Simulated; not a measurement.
**AgCl, response to strain**

The reference is AgCl in the rock salt structure (space group Fm-3m, No. 225; a = 5.4475 Å). Axes: x, y, z lie along the cube axes.

Strains are applied to the cell and any free atomic positions relax; under stress the whole cell relaxes.

All numbers come from PBEsol, PAW, 420 eV (without spin-orbit coupling).

Candidates:
(a) isotropic strain +0.80 %
(b) uniaxial stress, 0.5 GPa compression along x
(c) isotropic strain +3.21 %

For the base:

| Item | Value |
|---|---|
| Smallest direct gap | 3.03 eV |

Order them by smallest direct gap, highest first.

(b) uniaxial stress, 0.5 GPa compression along x (3.03 eV), (a) isotropic strain +0.80 % (2.94 eV), (c) isotropic strain +3.21 % (2.72 eV)

Gaps are read on the SCF mesh and a high-symmetry path. Beyond what the load breaks, stability against distortions was not tested.
